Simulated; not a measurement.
The parent structure is Be in the hcp (Mg type) structure (space group P6_3/mmc, No. 194; relaxed with 0.1 eV smearing).

```
Be
1.0
    2.26274     0.00000     0.00000
   -1.13137     1.95959     0.00000
    0.00000     0.00000     3.56641
Be
2
Direct
  0.66667   0.33333   0.75000
  0.33333   0.66667   0.25000
```

Cartesian axes are those of the cell as printed.

Method: plane-wave PAW DFT at the PBE level (unnamed code 420 eV), scalar-relativistic without spin-orbit coupling.

Modification: the cell is compressed by 1.00 % along x with no lateral relaxation; the atoms relax in the strained cell.

Q: Predict the stress tensor and what it implies for the stiffness.

A: Stress of the strained cell less that of the base (GPa, compression positive):
```
    3.3     0.0     0.0
    0.0     0.2     0.0
    0.0     0.0     0.1
```

Then −Δσ_ii/ε with ε = -0.0100 gives relaxed-ion elastic constants: C11 ≈ 334 GPa.

Stability against distortions was not tested.
